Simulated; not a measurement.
# Ag: response to strain

Start from Ag in the fcc (Cu type) structure (space group Fm-3m, No. 225; a = 4.148 Å; relaxed with 0.1 eV smearing). Axes: x, y, z lie along the cube axes.

Strains are applied to the cell and any free atomic positions relax.

Computed with PBE, PAW, 420 eV (no SOC).

Notes on the quantities. pressure: mean of the normal stresses, compression positive; energy relative to the base: free energy F.

```tsv
case	pressure	volume per atom	energy relative to the base
base	0.0 GPa	17.85 Å³	0 meV/atom
tensor shear ε_xy = +0.57 %	0.0 GPa	17.85 Å³	+0.3 meV/atom
tensor shear ε_xy = +1.43 %	0.1 GPa	17.84 Å³	(withheld)
tensor shear ε_xy = +0.29 %	0.0 GPa	17.85 Å³	+0.1 meV/atom
tensor shear ε_xy = +0.86 %	0.0 GPa	17.85 Å³	+0.6 meV/atom
tensor shear ε_xy = +1.14 %	0.1 GPa	17.84 Å³	(withheld)
tensor shear ε_xy = +1.71 %	0.1 GPa	17.84 Å³	(withheld)
tensor shear ε_xy = +2.00 %	(withheld)	17.84 Å³	+3.5 meV/atom
```

Problem. Complete the table.

Solution. 
- tensor shear ε_xy = +1.43 %, energy relative to the base: +1.8 meV/atom
- tensor shear ε_xy = +1.14 %, energy relative to the base: +1.1 meV/atom
- tensor shear ε_xy = +1.71 %, energy relative to the base: +2.6 meV/atom
- tensor shear ε_xy = +2.00 %, pressure: 0.2 GPa

Stability against distortions was not tested.
